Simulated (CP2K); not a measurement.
A user runs CP2K on TeMoWSe3 (P3m1, 12 atoms in the cell) and asks whether the run is sound. The aim is a self-consistent single point with DFT PBEsol, GPW, DZVP-MOLOPT-SR-GTH basis, GTH-PBE potentials (GTH_POTENTIALS).

Cell that was meant: a = 3.3830 Å, b = 3.3830 Å, c = 38.4739 Å, α = 90.00°, β = 90.00°, γ = 120.00°.

Part of the input:

```
      &END MIXING
      &SMEAR ON
        METHOD FERMI_DIRAC
        ELECTRONIC_TEMPERATURE 0.1
      &END SMEAR
    &END SCF
    &KPOINTS
```

Output (repeated stretches shortened):

```
 GLOBAL| Method name                                                        CP2K
   [... lines left out ...]
                          104               104.000                        1.000

 Number of electrons:                                                        104
 Number of occupied orbitals:                                                 52
 Number of molecular orbitals:                                                69

 Number of orbital functions:                                                208
 Number of independent orbital functions:                                    208
 SCF WAVEFUNCTION OPTIMIZATION

  Step     Update method      Time    Convergence         Total energy    Change
     1 NoMix/Diag. 0.30E+00      -     1.54228430      -347.0680735771 -3.47E+02
     2 Broy./Diag. 0.30E+00      -     0.11404042      -351.1961831982 -4.13E+00
     3 Broy./Diag. 0.30E+00      -     0.16338570      -348.3685245761  2.83E+00
     4 Broy./Diag. 0.30E+00      -     0.05815105      -345.8374846206  2.53E+00
     5 Broy./Diag. 0.30E+00      -     0.02859893      -345.9613353055 -1.24E-01
     6 Broy./Diag. 0.30E+00      -     0.01238725      -345.3591578127  6.02E-01
   [... 21 lines left out ...]
    28 Broy./Diag. 0.30E+00      -     0.00000208      -345.5781325856  2.58E-06
    29 Broy./Diag. 0.30E+00      -     0.00000104      -345.5781252381  7.35E-06
    30 Broy./Diag. 0.30E+00      -     0.00000129      -345.5781219075  3.33E-06
    31 Broy./Diag. 0.30E+00      -     0.00000053      -345.5781217695  1.38E-07
  *** SCF run converged in    31 steps ***

  Overlap energy of the core charge distribution:               0.00000001464865
  Self energy of the core charge distribution:               -616.74402265954075
  Core Hamiltonian energy:                                    135.71719081814604
  Hartree energy:                                             182.22328476919614
  Exchange-correlation energy:                                -46.77457471198569
  Electronic entropic energy:                                   0.00000000000000
  Fermi energy:                                                 0.17279893509650

  Total energy:                                              -345.57812176953558
  Total energy (extrapolated to T->0):                       -345.57812176953558

   [... lines left out ...]
 STRESS|                        x                   y                   z
 STRESS|      x       -1.64729376043E+04   2.41969262624E-01   2.23062748367E-03
 STRESS|      y        2.41969262624E-01  -1.64728039451E+04   1.99279591778E-02
 STRESS|      z        2.23062748367E-03   1.99279591778E-02  -1.25344315410E+04
 STRESS| 1/3 Trace                                            -1.51600576968E+04
```

**Question.** Is anything amiss in this input, and did it matter?

**Answer.** The input has a slip, though the result is usable for this gapped system. The fault is an energy given where a temperature is expected. CP2K reads the bare number in kelvin, so 0.1, meant in eV (1160.45 K), leaves almost no smearing. To fix it, convert the value to the unit that the key expects. The run converged in 31 iterations without an error; against the sound input the free energy is nearly the same (within 1 meV/atom), the pressure hardly changes (-1.51 to -1.52 GPa), the largest force stays at 0.235 eV/Å and the gap on the mesh goes from 0.806 to 0.713 eV. The lower value is the one for filled valence and empty conduction bands: at 1160.45 K some electrons are thermally excited across the gap, which shifts the levels.

The input that was meant differs in these lines (not the only fix; some lines may just follow from the change or write a value another way):
```diff
-        ELECTRONIC_TEMPERATURE 0.1
+        ELECTRONIC_TEMPERATURE [K] 1160.45
```

With that input, the run converged in 32 iterations: free energy E − TS -9403.6611 eV; top of the valence band (on the code's own zero) 3.96 eV; gap on the k-point mesh 0.81 eV; pressure -1.51 GPa; largest force (vector length) 0.235 eV/Å (DFT PBEsol, GPW, DZVP-MOLOPT-SR-GTH basis, GTH-PBE potentials (GTH_POTENTIALS)).

On both runs: the cell holds a stack of four layers with vacuum, so the pressure depends on the vacuum's thickness and isn't that of a bulk crystal. The starting cell comes from a database of computed structures (which also holds hypothetical and non-ambient phases and stackings), without a prior relaxation at this level. Spin-orbit coupling is off. Values carry the incompleteness of an atom-centred basis. The potentials were made for another functional than the one used.
